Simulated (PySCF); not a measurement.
PySCF 2.14.0, HF/def2-svp: Sn(CF3)(Me)3 ([CH3][Sn]([CH3])([CH3])[C](F)(F)F), 17 atoms. The geometry is a generated start, not checked to be a minimum at this level.

| Item | Result |
|---|---|
| task | energy and gradient |
| basis | def2-svp |
| mol.max_memory | 7000 MB |
| mf.init_guess | minao (default) |
| mf.DIIS | CDIIS (default) |
| mf.diis_space | 8 (default) |
| mf.conv_tol | 1e-09 (default) |
| effective core potentials | those of the basis set, past Kr |
| basis functions (reference run) | 169 |

```xyz
17

C      0.0187    -1.3628     1.7903
Sn     0.0511    -0.1885    -0.0625
C     -1.5948    -0.6764    -1.4339
C      2.0377    -0.0490    -0.9986
C     -0.4252     1.9553     0.5980
F     -1.2761     2.5882    -0.2370
F     -1.0023     2.0176     1.8178
F      0.6644     2.7436     0.6745
H     -0.9945    -1.4078     2.1758
H      0.3680    -2.3686     1.5838
H      0.6619    -0.9083     2.5361
H     -2.5458    -0.4646    -0.9538
H     -1.5182    -0.0783    -2.3349
H     -1.5578    -1.7274    -1.6991
H      2.5617    -0.9922    -0.8902
H      2.6086     0.7347    -0.5128
H      1.9425     0.1846    -2.0534
```
Charge 0, spin multiplicity 1.

The reference run uses exact four-centre integrals. Each setting ran once; only counts and results are compared.

Settings tried, all else as in the reference:
- density fitting, auxbasis = autoaux
- density fitting
- density fitting of J alone, exact K
- density fitting, auxbasis = def2-universal-jfit

Question: Which of these stay within 1.0 meV/atom in energy, 10 meV/Å in forces (largest component) of the reference run?

Answer: Within it: density fitting of J alone, exact K; density fitting. At the edge (between 0.75 and 1.33 times the tolerance): density fitting, auxbasis = autoaux. Outside: density fitting, auxbasis = def2-universal-jfit.

| setting | energy against the reference | difference in forces (largest component) |
|---|---|---|
| density fitting of J alone, exact K | −0.32 meV/atom | 0.73 meV/Å |
| density fitting | +0.64 meV/atom | 3.1 meV/Å |
| density fitting, auxbasis = autoaux | +0.86 meV/atom | 8.7 meV/Å |
| density fitting, auxbasis = def2-universal-jfit | +5000 meV/atom | 3600 meV/Å |

Total energies are compared; such shifts often cancel in part in energy differences. def2-universal-jfit is made for Coulomb alone and misses functions that exchange needs. Also tried and not ranked: density fitting, auxbasis = def2-universal-jkfit (same energy as a listed run); COSX exchange (sgx_fit, pjs) with fitted J, mf.with_df.grids_level_i = 1, mf.with_df.grids_level_f = 1 (gradient came out as NaN); COSX exchange (sgx_fit, pjs) with fitted J, mf.with_df.grids_level_i = 1, mf.with_df.grids_level_f = 2 (default) (gradient came out as NaN); COSX exchange (sgx_fit, pjs) with fitted J, mf.with_df.grids_level_i = 1, mf.with_df.grids_level_f = 3 (gradient came out as NaN); COSX exchange (sgx_fit, pjs) with fitted J, mf.with_df.grids_level_i = 1, mf.with_df.grids_level_f = 4 (gradient came out as NaN). The tolerance is a choice made for this comparison.
